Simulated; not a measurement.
Cubic perovskite CsSnI₃ (cubic high-temperature phase): LDA at its full settings (plane-wave cutoff 520 eV, 6×6×6 k mesh, Fermi–Dirac smearing 0.01 eV, scalar-relativistic PAW data made under PBE) and at cheaper ones, in a cell of 5 atoms with Γ-centred meshes.

```tsv
level and setting	equilibrium lattice constant a (Å)	bulk modulus (GPa)
LDA	6.034	21.0
LDA (Γ point alone)	6.022	27.1
LDA (4×4×4 k mesh)	6.050	20.0
```

Largest shifts from the full settings: lattice constant a +0.27 % (LDA (4×4×4 k mesh)); bulk modulus +29 % (LDA (Γ point alone)).

Caveats: the relaxation could not lower the start's symmetry, so the cell can be a saddle point above a distorted one (LDA, LDA (Γ point alone), LDA (4×4×4 k mesh)). The program's density-functional and Hartree–Fock values are scalar-relativistic unless marked +SOC, with PAW data made under PBE.

Run with cheap settings on purpose, which may leave them unconverged: LDA (4×4×4 k mesh), LDA (Γ point alone).

The program is a code for electronic structure.
